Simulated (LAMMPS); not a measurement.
Size effects in liquid Si (melted from the diamond-structure crystal) at 1860 K and zero pressure.

Computed with classical MD, pair style edip, file Si.edip (LAMMPS).

```tsv
atoms	volume	first peak of g(r)	D(Si)	viscosity	rough cost (core-seconds per simulated ps)
64	20.66 ± 0.06 Å³/atom	2.45 Å, height 3.8	(6.6 ± 0.9) × 10^-5 cm²/s	1.87 ± 0.08 mPa s	0.13
216	20.65 ± 0.01 Å³/atom	2.46 Å, height 3.5	(6.4 ± 0.3) × 10^-5 cm²/s	1.86 ± 0.08 mPa s	0.28
1728	20.64 ± 0.02 Å³/atom	2.46 Å, height 3.4	(7.4 ± 0.1) × 10^-5 cm²/s	1.6 ± 0.2 mPa s	1.4
17576	20.686 ± 0.008 Å³/atom	2.46 Å, height 3.5	(7.80 ± 0.07) × 10^-5 cm²/s	1.7 ± 0.2 mPa s	40
```

Periodic images slow diffusion in small cells, by a term that falls as 1/L. Costs are rough and don't show the true scaling: the work of a short-ranged potential like this one grows about linearly with the number of atoms.

Errors of D are the spread over four groups of atoms in one short run; a floor of about 5 %, a picked value, is safer.

Uncertainties are statistical and leave out the potential's own error.
